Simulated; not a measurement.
The reference is an ordered model of ZnInGaO4 (space group R3m, No. 160), with Ga and Zn in separate layers; in the real crystal they share their sites at random.

```
CELL_PARAMETERS angstrom
      1.65535     0.95571     8.58736
     -1.65535     0.95571     8.58736
      0.00000    -1.91143     8.58736
ATOMIC_POSITIONS crystal
  In 0.99693 0.99693 0.99693
  Ga 0.21290 0.21290 0.21290
  Zn 0.78126 0.78126 0.78126
  O  0.13651 0.13651 0.13651
  O  0.87897 0.87897 0.87897
  O  0.28863 0.28863 0.28863
  O  0.70480 0.70480 0.70480
```

Cartesian axes are those of the cell as printed.

The values are results of r2SCAN, PAW, 500 eV (without spin-orbit coupling), not measurements.

Strains are applied to the cell and any free atomic positions relax; under biaxial strain the out-of-plane vector relaxes too.

One change was made to it. Results:

| quantity | base | after |
|---|---|---|
| width of the top valence band | 0.55 eV | 0.50 eV |
| pressure (mean of the normal stresses, compression positive) | 0.00 GPa | -1.83 GPa |

### Question
Which change produced these results?
A. biaxial strain +1.00 %, plane normal [001], relaxed out of plane
B. isotropic strain +0.84 %
C. biaxial strain +0.38 %, plane normal [001], relaxed out of plane

### Answer
A, biaxial strain +1.00 %, plane normal [001], relaxed out of plane. For comparison, the pressure in the other runs: isotropic strain +0.84 % gives -4.28 GPa; biaxial strain +0.38 %, plane normal [001], relaxed out of plane gives -0.72 GPa.

The levels and masses belong to the bands next to the band gap. Stability against distortions was not tested.
